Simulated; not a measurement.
## Element substitutions in hypothetical CsCl type TiS

Consider TiS in the CsCl type structure (space group Pm-3m, No. 221; a = 3.010 Å; a hypothetical phase, not in the database extracts checked).

Each row replaces one element on all its sites; cell and atoms are relaxed.

Method: PBEsol (PAW, spin-orbit coupling left out).

| change | band gap | lattice parameter a |
|---|---|---|
| base | zero | 3.010 Å |
| Ti → Ca | 1.17 eV | 3.437 Å |
| S → O | zero | 2.608 Å |
| Ti → Sc | zero | 3.188 Å |

Other magnetic orders, which the real material may have, were not ruled out. No phonon test of stability was made. CaS and ScS have the rock-salt structure at ambient pressure, not the CsCl type relaxed here; CaS takes the CsCl type under high pressure. For TiO in this form, whether it has been made was not checked. No Hubbard U is applied, and correlation can decide whether such a compound is a metal. Spin-polarised in the final run: ScS; the other runs are not.
